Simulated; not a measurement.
The reference is TeO2 (space group P4_12_12, No. 92; a = 4.8366 Å, c = 7.4692 Å). Axes: x, y, z lie along a, b, c of the conventional cell.

Computed with PBEsol (PAW; 420 eV plane waves; without spin-orbit coupling).

Before the change:

The shortest interatomic distance is 3.612 bohr and the pressure is 0.0 kbar.

One thing is altered: compressive biaxial strain of 1.20 % in the plane normal to [001], as in epitaxy on a mismatched substrate; the out-of-plane cell vector and the atoms relax.

Problem. Estimate the effect on the ratio −ε⊥/ε∥, shortest interatomic distance and pressure.

Solution. The ratio −ε⊥/ε∥ comes out as 0.37; the shortest interatomic distance goes up by 0.005 bohr, from 3.612 bohr to 3.617 bohr; the pressure (mean of the normal stresses, compression positive) goes from zero to 7.9 kbar.

No phonon test of stability was made.
